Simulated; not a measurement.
Base system: WS2 (space group P6_3/mmc, No. 194; a = 3.154 Å, c = 12.141 Å; layered, stacked along the Cartesian z axis). Axes: x lies along a and z along c of the hexagonal cell.

Calculations: PBE-D3(BJ)/PAW, scalar-relativistic without spin-orbit coupling.

Strains are applied to the cell and any free atomic positions relax.

One change was made to it. Results:

The pressure (mean of the normal stresses, compression positive) goes from zero to 1.99 GPa; the band gap remains 0.88 eV; the shortest interatomic distance falls by 0.0097 Å (2.407 Å → 2.398 Å); the energy grows by 4.7 meV/atom.

Problem. Name the change that was made.
(A) uniaxial strain ε_xx = −1.80 %
(B) uniaxial strain ε_xx = −1.20 %
(C) uniaxial strain ε_xx = −2.40 %
(D) uniaxial strain ε_xx = −0.60 %

Solution. A, uniaxial strain ε_xx = −1.80 %. For comparison, the energy relative to the base in the other runs: uniaxial strain ε_xx = −0.60 % gives +0.5 meV/atom; uniaxial strain ε_xx = −2.40 % gives +8.4 meV/atom; uniaxial strain ε_xx = −1.20 % gives +2.0 meV/atom.

With W present, leaving out spin-orbit coupling can change the band edges. Semilocal Kohn–Sham gaps tend to fall short of experiment. Whether these cells are dynamically stable was not tested.
